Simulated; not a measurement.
Data:

```
YN
1.0
    0.00000     2.44785     2.44785
    2.44785     0.00000     2.44785
    2.44785     2.44785     0.00000
N Y
1 1
Direct
  0.00000   0.00000   0.00000
  0.50000   0.50000   0.50000
```

No spin polarisation.

All numbers come from DFT with r2SCAN, PAW potentials and a 500 eV plane-wave cutoff, scalar-relativistic without spin-orbit coupling. Settings: 12×12×12 k-points, 0.05 eV Fermi–Dirac smearing.

Question: Predict the electron mass and gap character.

Answer: 
* **Electron mass**: 1.3 mₑ along k, 0.15 mₑ across (at X)
* **Gap character**: indirect, Γ → X

Masses are band curvatures over ±0.01 Å⁻¹ around the edge. Along k means along the line from Γ to the band edge. Whether these cells are dynamically stable was not tested. The cell was made from NbN by this change: Nb → Y.
